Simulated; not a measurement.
Start from AlP in the zinc blende structure (space group F-43m, No. 216).

```yaml
crystal:
  lattice:
    - [0.00000, 2.73931, 2.73931]
    - [2.73931, 0.00000, 2.73931]
    - [2.73931, 2.73931, 0.00000]
  atoms:
    - { symbol: P, position: [0.25000, 0.25000, 0.25000] }
    - { symbol: Al, position: [0.00000, 0.00000, 0.00000] }
```

Cartesian axes are those of the cell as printed.

Calculations: plane-wave PAW DFT at the r2SCAN level (unnamed code 500 eV), without spin-orbit coupling.

For the base:

| Quantity | Value |
|---|---|
| Valley order | X along ⟨100⟩ 1.93 eV; L along ⟨111⟩ 3.28 eV |
| Smallest direct gap | 3.91 eV |

It is then changed as follows: strain tensor (xx, yy, zz, yz, xz, xy) = (−0.24, +1.01, −1.47, −0.06, −0.65, −0.94) %, atoms relaxed at fixed cell.

Task: What happens to the valley order?

Result: The valley order (the lowest conduction-band minima on the path, energy above the VBM, named in the base's zone) goes from X along ⟨100⟩ 1.93 eV; L along ⟨111⟩ 3.28 eV to X along [001] 1.71 eV; X along [100] 1.80 eV; X along [010] 1.86 eV; L along [111] 3.03 eV.

Task: Predict the new smallest direct gap.

Result: The smallest direct gap decreases by 0.094 eV, from 3.91 eV to 3.81 eV.

Whether these cells are dynamically stable was not tested.
